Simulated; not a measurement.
An input for Ag-slab alone, frozen as in the stack:

Input:
```yaml
crystal:
  lattice:
    - [5.462856817, -0.000000029, 0.0]
    - [-2.731428384, 4.730972795, 0.0]
    - [0.0, 0.0, 31.069]
  atoms:
    - { symbol: Ag, position: [0.0, 0.0, 0.4780544] }
    - { symbol: Ag, position: [-0.000088439, 0.496578201, 0.476808876] }
    - { symbol: Ag, position: [0.49666664, 0.000088439, 0.476808876] }
    - { symbol: Ag, position: [0.503421799, 0.50333336, 0.476808876] }
    - { symbol: Ag, position: [0.833441358, 0.666259469, 0.556579262] }
    - { symbol: Ag, position: [0.832818111, 0.166558642, 0.556579262] }
    - { symbol: Ag, position: [0.333333333, 0.666666667, 0.556077154] }
    - { symbol: Ag, position: [0.333740531, 0.167181889, 0.556579262] }
    - { symbol: Ag, position: [0.666666667, 0.833333333, 0.635293635] }
    - { symbol: Ag, position: [0.666666667, 0.333333333, 0.635604004] }
    - { symbol: Ag, position: [0.166666667, 0.833333333, 0.635293635] }
    - { symbol: Ag, position: [0.166666667, 0.333333333, 0.635293635] }
    - { symbol: Ag, position: [0.0, 0.0, 0.715486772] }
    - { symbol: Ag, position: [0.0, 0.5, 0.715650332] }
    - { symbol: Ag, position: [0.5, 0.0, 0.715650332] }
    - { symbol: Ag, position: [0.5, 0.5, 0.715650332] }
  symmetry: { detect: true }
basis:
  ecutwfc: 420
  ecutrho_ratio: 4
  xc_grid: 2
kpoints:
  mp_grid: { grid: [9, 9, 1] }
hamiltonian:
  xc: pbe
  dispersion: d3bj
  pseudopotentials: { kind: paw }
scf:
  n_extra_bands: 41
  occupations: { method: fermi_dirac, width: 0.05 }
output:
  forces: true
  eigenvalues: true
efield:
  axis: 3
  dipole_correction: true
```

The numbers are results of PBE+D3(BJ) (plane waves to 420 eV, PAW), not measurements. Scalar-relativistic, without spin–orbit coupling. Its k-point mesh 9×9×1, Fermi–Dirac width 0.05 eV. A dipole correction is on.

### Question
What does the end of the output print (band table and long remarks left out, numbers rounded to eight decimals)?

### Answer
```
SCF converged after 7 iterations
Free energy (F): -121452.403624 eV
Harris-Foulkes:  -121452.403624 eV  (|F-HF|=3.49e-9)
Internal energy: -121452.346214 eV  (E = F + TS)
E sigma→0 (E₀):  -121452.374919 eV
Entropy (-TS):   -0.057410 eV (-3.588 meV/atom)
Fermi energy:    2.819961 eV
Dipole field:    D = -0.000425 V/Å  (p = -0.001886 e·Å, saw-weighted, corrected)
Work function:   Φ+ = 4.7410 eV   Φ− = 4.7278 eV
Levels:          The Fermi level and band energies are counted from a zero that moves with the ramp; work functions are not
--- Per-component energies (eV) ---
  E_band       = -8210.045954
  E_kinetic    = 8458.853759
  E_local      = -831218.375305  (includes V_loc(G=0)·N_el)
  E_nonlocal   = 1276.750641
  E_hartree    = 411813.178326
  E_xc         = -2965.937977
  E_vxc        = -3769.270696  (∫ρ·V_xc dr)
  E_paw        = -62431.958742  (= ΣΔE_a)
  E_vpaw       = -6584.479602  (= ΣTr[D̂ρ^β])
  E_aug_tail   = 0.004941  (compensation charges beyond the density's cutoff)
  E_efield     = 0.000000  (sawtooth field / dipole correction)
  E_vefield    = -0.000364  (∫n·V_field dr)
  E_ewald      = 353622.949277
  E_disp       = -7.811134  (pairwise vdW)
  E_smearing   = -0.057410  (= −TS)
  E_closure    = 0.000000  (closes the sum)
  Σ components = -121452.403624   (vs F -121452.403624, Δ=0.00e0)
--- Forces (eV/Å), atoms counted from 1 ---
  atom   1  Ag    0.00000000     0.00000000    -0.13438816
  atom   2  Ag    -0.05279719     0.08964523    -0.07838868
  atom   3  Ag     0.10403364     0.00090109    -0.07838868
  atom   4  Ag    -0.05123645    -0.09054632    -0.07838868
  atom   5  Ag    -0.00207586     0.00785012     0.05561519
  atom   6  Ag     0.00783633    -0.00212732     0.05561519
  atom   7  Ag    0.00000000    0.00000000     0.06872506
  atom   8  Ag    -0.00576048    -0.00572281     0.05561519
  atom   9  Ag    -0.01151244    -0.00804551     0.02525401
  atom  10  Ag     0.00000000     0.00000000     0.01076813
  atom  11  Ag     0.01272383    -0.00594731     0.02525401
  atom  12  Ag    -0.00121139     0.01399282     0.02525401
  atom  13  Ag     0.00000000    0.00000000     0.01183831
  atom  14  Ag     0.00510988     0.00280910     0.01186807
  atom  15  Ag    -0.00012219    -0.00582983     0.01186807
  atom  16  Ag    -0.00498769     0.00302074     0.01186807
  max |Σ_I F_I| component: 1.09e-5 eV/Å
```

Cost: around 2.2 core-minutes (rough).
